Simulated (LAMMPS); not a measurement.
MD of Mo (bcc) at zero pressure, 1024 atoms, as a crystal; each row is its own run.

Method: classical MD, pair style meam, file library.meam (library.meam-Mo) (LAMMPS).

```csv
T (K),volume (Å³/atom)
300,15.742
1740,16.388
2170,16.598
```

Q: Fit a straight line, y = a + b x, to these rows (x is the first column, y the second) and predict the run at x = 1300.

A: Least squares gives a = 15.604 and b = 0.0004554. At x = 1300 the fit predicts 16.196 Å³/atom. The run itself gave 16.1909 ± 0.0007 Å³/atom, so the fit is 0.031 % high.

Caution: the potential MEAM library.meam-Mo is a first-neighbour MEAM set with a 4 Å cutoff, used here without a parameter file and away from the static properties it was fitted to.

Caution (rows 1740; 2170): a run this short can hold a crystal over, or a liquid under, the potential's own melting point, which these runs don't give.
